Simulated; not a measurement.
Input and output of a self-consistent single point for Li (P1, 4 atoms in the cell) (unnamed code).

Computed with PBE, PAW files (plane waves; the unnamed code).

The change in words: atoms moved at random. Reference geometry:
```yaml
crystal:
  lattice:
    - [3.08597, 0.00000, 0.00000]
    - [-1.54299, 2.67253, 0.00000]
    - [0.00000, 0.00000, 10.38989]
  atoms:
    - { symbol: Li, position: [0.00000, 0.00000, 0.00000] }
    - { symbol: Li, position: [0.00000, 0.00000, 0.50000] }
    - { symbol: Li, position: [0.33333, 0.66667, 0.25000] }
    - { symbol: Li, position: [0.66667, 0.33333, 0.75000] }
```

Reference input (self-consistent single point, DFT, PBE, plane waves, PAW files): kpoints.mp_grid.grid = 16 16 5; hamiltonian.xc = pbe; hamiltonian.pseudopotentials = {kind: paw} (the program's default PAW files); scf.occupations.method = fermi_dirac; scf.occupations.width = 0.1 eV. This run's input differs from it in these lines:

Unnamed-code input:
```diff
@@ -6,6 +6,6 @@
   atoms:
-    - { symbol: Li, position: [0.00000000, 0.00000000, 0.00000000] }
-    - { symbol: Li, position: [0.00000000, 0.00000000, 0.50000000] }
-    - { symbol: Li, position: [0.33333300, 0.66666700, 0.25000000] }
-    - { symbol: Li, position: [0.66666700, 0.33333300, 0.75000000] }
+    - { symbol: Li, position: [0.00340900, -0.01909800, 0.00110100] }
+    - { symbol: Li, position: [-0.00045000, 0.00539800, 0.49888900] }
+    - { symbol: Li, position: [0.31483000, 0.66361500, 0.25007100] }
+    - { symbol: Li, position: [0.68221200, 0.35008500, 0.74993800] }
 kpoints:
```

Output (repeated stretches shortened):

```
SCF iter   1: F=—  HF=-818.806693 eV  |F-HF|=—  |Δ(HF+E_count)|=         —  Δρ=3.14e-3  dr2=1.46e-2  ethr=3.10e-3  ⟨swp⟩=4.1  Hψ=36219  notcnv=0
all-band conjugate gradients solve this SCF's bands
preconditioner: auto → none
SCF iter   2: F=—  HF=-818.777876 eV  |F-HF|=—  |Δ(HF+E_count)|=   2.88e-2  Δρ=2.16e-3  dr2=6.58e-3  ethr=1.21e-4  ⟨swp⟩=2.3  Hψ=13342  notcnv=0
   [... lines left out ...]
SCF iter   5: F=—  HF=-818.773651 eV  |F-HF|=—  |Δ(HF+E_count)|=   5.83e-4  Δρ=1.95e-4  dr2=6.07e-4  ethr=3.30e-5  ⟨swp⟩=1.0  Hψ=6420  notcnv=0
SCF iter   6: F=—  HF=-818.773556 eV  |F-HF|=—  |Δ(HF+E_count)|=   9.44e-5  Δρ=4.18e-5  dr2=2.96e-5  ethr=5.06e-6  ⟨swp⟩=1.0  Hψ=6420  notcnv=0
SCF iter   7: F=—  HF=-818.773545 eV  |F-HF|=—  |Δ(HF+E_count)|=   1.14e-5  Δρ=5.40e-6  dr2=3.58e-7  ethr=2.46e-7  ⟨swp⟩=1.0  Hψ=6420  notcnv=0
SCF iter   8: F=-818.773545 eV  HF=-818.773545 eV  |F-HF|=4.57e-8  |Δ(HF+E_count)|=   2.09e-7  Δρ=2.37e-6  dr2=5.45e-9  ethr=8.33e-10  ⟨swp⟩=3.5  Hψ=20763  notcnv=0
SCF 1 converged in 8 iterations: F = -818.773545 eV  dr2 = 5.45e-9
Free energy (F): -818.773545 eV
Internal energy: -818.711421 eV  (E = F + TS)
E sigma→0 (E₀):  -818.742483 eV
Entropy (-TS):   -0.062124 eV (-15.531 meV/atom)
Fermi energy:    0.818511 eV
--- Forces (eV/Å), atoms counted from 1 ---
  atom   1  Li    -0.00937464     0.01229320    -0.01301747
  atom   2  Li    -0.00081104     0.00035864     0.01315584
  atom   3  Li     0.01138308    -0.00229975    -0.00005441
  atom   4  Li    -0.00119746    -0.01035198    -0.00008369
--- Stress (GPa, compression-positive) ---
       -0.535305      -0.050586       0.006657
       -0.050586      -0.466005       0.000051
        0.006657       0.000051      -1.150199
  P = ⅓ Tr σ = -0.7172 GPa (-7.172 kbar)
  The stress holds the Pulay correction. Without it, at fixed plane waves, as pw.x and ABINIT print it: P = -0.7183 GPa
```

The run converged in 8 iterations. Against the reference run the free energy is nearly the same (within 1 meV/atom), the pressure stays at -0.72 GPa and the largest force goes from 0.000 to 0.020 eV/Å.

The starting cell comes from a database of computed structures (which also holds hypothetical and non-ambient phases and stackings), without a prior relaxation at this level. Its lattice was rescaled by a random factor within 2.5 % of one. For this run, on top of that: atoms moved at random. The unnamed code's pressure includes its estimate of the finite-basis (Pulay) stress.
